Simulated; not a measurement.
Band offset of BeTe/ZnSe (001) on ZnSe by the potential line-up, from a (001) superlattice of 6 double layers of BeTe and 6 of ZnSe (both in the zinc blende type), in-plane lattice that of ZnSe strained by +2 %; the cell holds Be6Te6Zn6Se6; its two interfaces are unlike, and offsets are their mean. Offsets are the edge of ZnSe less that of BeTe.

Values marked by level come from PBE (plane waves to 420 eV, PAW); HSE06 (plane waves to 420 eV, PAW). Geometries and values that name no level are of the first. No spin–orbit coupling; with elements this heavy it can move edges by tenths of an eV. Its k-point mesh 6×6×1, Fermi–Dirac width 0.01 eV. HSE06 ran on meshes of its own (5×5×4); its edges and gaps are taken over the mesh and over extra points off it, mostly where PBE has its edges.

```json
[
 {"quantity (eV)": "valence edge over the bulk's mean potential (HSE06)", "BeTe": "0.399", "ZnSe": "0.702"},
 {"quantity (eV)": "conduction edge over the same (HSE06)", "BeTe": "2.778", "ZnSe": "2.780"}
]
```

In the superlattice the mean electrostatic potential energy in ZnSe lies -0.988 eV against that in BeTe (PBE).

**Question.** Work out the offsets and the type of alignment.

**Answer.** Valence: 0.702 − (0.399) + (-0.988) = -0.69 eV. Conduction: 2.780 − (2.778) + (-0.988) = -0.99 eV. The junction is type II (staggered).
